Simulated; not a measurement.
The parent structure is MgS in the rock salt structure (space group Fm-3m, No. 225; a = 5.2297 Å). Axes: x, y, z lie along the cube axes.

Method: PBE (PAW; 420 eV plane waves; no spin-orbit coupling).

Strains are applied to the cell and any free atomic positions relax.

One change was made to it. Results:

```json
[
 {"quantity": "band gap", "base": "2.76 eV", "after": "2.56 eV"},
 {"quantity": "smallest direct gap", "base": "3.60 eV", "after": "3.43 eV"},
 {"quantity": "valence-band top at Γ (three highest levels, from the VBM)", "base": "0.00, 0.00, 0.00 eV", "after": "0.00, -0.16, -0.31 eV"}
]
```

**Question.** Name the change that was made.
(A) tensor shear ε_xy = +2.00 %
(B) tensor shear ε_xy = +1.71 %
(C) tensor shear ε_xy = +0.86 %

**Answer.** B, tensor shear ε_xy = +1.71 %. For comparison, the band gap in the other runs: tensor shear ε_xy = +0.86 % gives 2.67 eV; tensor shear ε_xy = +2.00 % gives 2.51 eV.

No phonon test of stability was made.
